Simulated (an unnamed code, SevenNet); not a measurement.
For Na₃Bi (P6₃/mmc, No. 194), the machine-learned potential SevenNet-l3i5 (trained on PBE and PBE+U data) gives:

```
Property                                 Value
------------------------------  --------------
equilibrium lattice constant a         5.494 Å
c axis length                          9.724 Å
enthalpy of formation           -0.396 eV/atom
```

Problem. What does LDA in the unnamed code (plane waves, PAW) give for the same quantities?

Solution. 
- lattice constant a: 5.306 Å (falls by 3.4 %)
- lattice parameter c: 9.437 Å (shrinks by 3.0 %)
- formation enthalpy: -0.421 eV/atom (moves by -0.025 eV/atom)

Changes are worked out from the printed values.

Unless a cell is named, each level is at its own relaxed cell (SevenNet-l3i5 31.77, LDA 28.76 Å³/atom).

Levels without +SOC leave out spin–orbit coupling, which shifts energies and cells of such heavy elements.

The unnamed code's density-functional and Hartree–Fock values are scalar-relativistic unless marked +SOC, with PAW data made under PBE.

The unnamed code is a first-principles code.
